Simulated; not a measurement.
# What uniaxial strain ε_xx = +2.25 % does to ZnSiP2

Base system: ZnSiP$_{2}$ in the chalcopyrite structure (space group I-42d, No. 122; a = 5.419 Å, c = 10.540 Å). Axes: x, y, z lie along a, b, c of the conventional cell.

One thing is altered: uniaxial strain ε_xx = +2.25 %, all other strain components held at zero; the atoms relax in the strained cell.

Level of theory: PBE, PAW, 420 eV (no spin-orbit coupling). Settings: 9×9×9 k-points, 0.05 eV Fermi–Dirac smearing.

```tsv
quantity	base	changed	shift
volume per atom	19.34 Å³	19.78 Å³	+0.44 Å³
space group	I-42d (No. 122)	I2_12_12_1 (No. 24)	–
shortest interatomic distance	2.272 Å	2.283 Å	+0.0118 Å
energy relative to the base (free energy F)	0 meV/atom	+4.0 meV/atom	+4.0 meV/atom
pressure (mean of the normal stresses, compression positive)	0.00 GPa	-1.78 GPa	-1.78 GPa
band gap	1.36 eV	1.33 eV	-0.022 eV
gap character	direct at Γ	direct at Γ	–
electron mass	1.5 mₑ along c, 0.26 mₑ across (at Γ)	1.6 mₑ along z, 0.27 mₑ across (at Γ)	–
hole mass	0.16 mₑ along c, 0.40 mₑ across (at Γ)	0.15 mₑ along z, 0.41 mₑ across (at Γ)	–
valence-band top at Γ (three highest levels, from the VBM)	0.00, -0.13, -0.13 eV	0.00, -0.11, -0.25 eV	–
stress (xx, yy, zz, yz, xz, xy; compression positive)	–	(-2.94, -1.15, -1.26, 0.00, 0.00, 0.00) GPa	–
```

Final structure:

```
ZnSiP2
1.0
   -2.77022     2.70926     5.26983
    2.77022    -2.70926     5.26983
    2.77022     2.70926    -5.26983
Zn Si P
2 2 4
Direct
  0.00049   0.00049   0.00000
  0.74951   0.24951   0.50000
  0.49968   0.49968   0.00000
  0.25032   0.75032   0.50000
  0.87500   0.85576   0.48076
  0.14240   0.62500   0.01740
  0.37500   0.39424   0.51924
  0.60760   0.12500   0.98260
```

Cost of the whole job for the changed cell (relaxation, final SCF and bands): very roughly 6 core-minutes.

Effective masses come from finite differences of ±0.01 Å⁻¹. No phonon test of stability was made. k-point labels follow each cell's own Brillouin zone.
